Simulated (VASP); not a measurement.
InP: band gap against strain

InP (zinc blende, F-43m, 24.741 Å³/atom and stress up to 0.01 GPa in the relaxed cell, cube axes along x, y and z) under an equal strain ε along all three axes. LDA in VASP (plane waves, PAW), 480 eV, 10×10×10 Γ-centred mesh, Gaussian smearing 0.05 eV; ions are relaxed, or left where forces stay under 0.02 eV/Å, within the symmetry of each cell. Gaps are the smallest on the run's k-mesh, which can miss an edge that lies off it, without spin-orbit coupling; in all rows the valence edge lies at Γ and the conduction edge at Γ.

Here s stands for strain and Eg for gap.

| strain (%) | gap (eV) |
|---|---|
| -1.50 | 0.848 |
| -1.00 | 0.766 |
| -0.50 | 0.685 |
| 0.00 | 0.604 |
| 0.50 | 0.522 |
| 1.00 | 0.442 |
| 1.50 | 0.361 |
| 3.00 | ? |

Q: Using a straight line, estimate the missing Eg at s = 3.00 from the other rows, showing the fit.

A: Means: s 0, Eg 0.6040. About the means, the sum of products is -1.1360 and the sum of squares of s is 7.0000; the slope is their ratio. Least squares gives Eg = 0.6040 - 0.16229·s. Residuals (row less fit): 0.0006, -0.0003, -0.0001, 0.0000, -0.0009, 0.0003, 0.0004; standard error 0.0005 (degrees of freedom: 5). Over these rows the gap moves by -16.23 ± 0.02 eV per unit strain, or -5.4 eV per unit of ln V. At the withheld row, Eg = 0.6040 - 0.16229 × 3.0 = 0.1171 eV. The calculation gives 0.123 eV, 0.0059 eV above the prediction (0.8 % of the range of Eg in the table). The row lies outside the fitted rows, so this is an extrapolation. The scatter of the fitted rows lies at the last printed digit.

A polynomial of degree 2 through the 12 other runs of the series gives 0.121 there, so smooth curvature accounts for most of the line's miss; both band edges stay at Γ. Other structures, which can take over under pressure, weren't tried. Spin-orbit coupling is left out, which can shift this property for InP. Rows are the converged runs of the series near zero and its far end; series whose fitted rows scatter by over a few per cent of the range, as at a crossing or softening among them, aren't shown in this form, nor equations of state whose B0' disagrees with the runs' pressures. Most that stay on the fit to the last digits aren't either.
